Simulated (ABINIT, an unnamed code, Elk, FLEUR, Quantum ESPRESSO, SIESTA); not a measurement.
**CdF₂ (Fm-3m, 3 atoms in the cell) computed with different codes at matched settings**

Self-consistent single point.

```xyz
3
Lattice="0.0000 2.7208 2.7208 2.7208 0.0000 2.7208 2.7208 2.7208 0.0000" Properties=species:S:1:pos:R:3 pbc="T T T"
Cd     0.0000     0.0000     0.0000
F      1.3604     1.3604     1.3604
F      4.0812     4.0812     4.0812
```

Shared settings, as the unnamed code writes them: kpoints.mp_grid.grid = 7 7 7; magnetization.spin_orbit = true; scf.occupations.method = fermi_dirac; scf.occupations.width = 0.02 eV. Potentials and cutoffs stand in the table.

| code | model | pressure (GPa) | gap on the mesh (eV) | cutoff |
|---|---|---|---|---|
| unnamed code | PBEsol with spin-orbit coupling, PAW files made with PBE | -3.66 | 2.886 | 420 eV |
| Quantum ESPRESSO | PBEsol, spin-orbit coupling, PseudoDojo fully relativistic norm-conserving (PBESOL) pseudopotentials | -3.32 | 2.907 | 105 Ry |
| SIESTA | GGA PBEsol with spin-orbit coupling, numerical atomic orbitals DZP, PseudoDojo PBEsol fully relativistic norm-conserving potentials (rewritten from UPF to PSML) | – | 2.927 | grid 350 Ry |
| Elk | PBEsol, spin-orbit coupling in second variation, all-electron FP-LAPW, Elk's shipped species files, APW+lo basis with extra local orbitals | – | 2.887 | rgkmax 7.5 |
| FLEUR | PBEsol, all-electron FLAPW (FLEUR), scalar-relativistic valence with spin-orbit coupling in second variation | – | 2.998 | Kmax 4 1/bohr |
| ABINIT | PBEsol, spin-orbit coupling, PAW (JTH v2.0 PBE PAW, files made for PBE) | -3.74 | 2.860 | 24 Ha |

A dash marks a value that a program does not give, or that is left out as unsure.

Gaps are read on the mesh.

The spread over the programs that give each value: pressure within 0.42 GPa; gap on the mesh within 0.138 eV.

SIESTA uses small atom-centred bases, whose incompleteness enters pressures, forces and empty levels differently from a plane-wave cutoff. Elk and FLEUR treat all electrons, but the usual bases taken here (sphere radii, linearisation, local orbitals, empty states) were not tested for convergence, so the values are no reference for the others.

The starting cell comes from a database of computed structures (which also holds hypothetical and non-ambient phases and stackings), without a prior relaxation at this level. Its lattice was rescaled by a random factor within 2.5 % of one.

Keys are those of the unnamed code.
